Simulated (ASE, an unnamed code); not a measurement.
One thermal frame of FeAl (CsCl type), cell Al27Fe27, with the crystal as the starting point [in the CHGNet run: it stayed crystalline; mean temperature 289 K (target 300 K); density 5.72 g/cm³, volume -3 % from the start crystal's], 300 K, computed in the unnamed code (plane waves, PAW) at several levels on the same positions and k-sampling (one point, (1/4, 1/4, 1/4)); no spin polarisation or spin-orbit coupling.

The frame comes from MD with CHGNet (ASE). The base level is PBE (cutoff 420 eV), whose static pressure on this k-sampling is -0.9 GPa. On the run's last frame a denser k-mesh moved the forces by 0.037 eV/Å rms, the static pressure by -0.25 GPa and the free energy by -7 meV/atom, which is about how far such values are converged. CHGNet's forces on these frames are only 0.76 times the DFT ones, so the atoms are displaced more than DFT's own dynamics would at this temperature. That check is the base level's. Differences between levels on one k-sampling err less than the absolute values. Cutoffs of the other levels: 500 eV for r2SCAN, the files' default (420 eV for most) otherwise. Volume per atom 12.01 Å³.

```
level   static pressure less the base's (GPa)  rms force change from the base (eV/Å)                             cost
------  -------------------------------------  -------------------------------------  -------------------------------
PBE                                         0                                      0                           (base)
r2SCAN                                    [?]                                   0.02  around 2.9 core-minutes (rough)
```

Task: What belongs in the gaps?

Result: 
- r2SCAN, static pressure less the base's (GPa): -5.1

The unnamed code is a quantum-chemistry and plane-wave program.
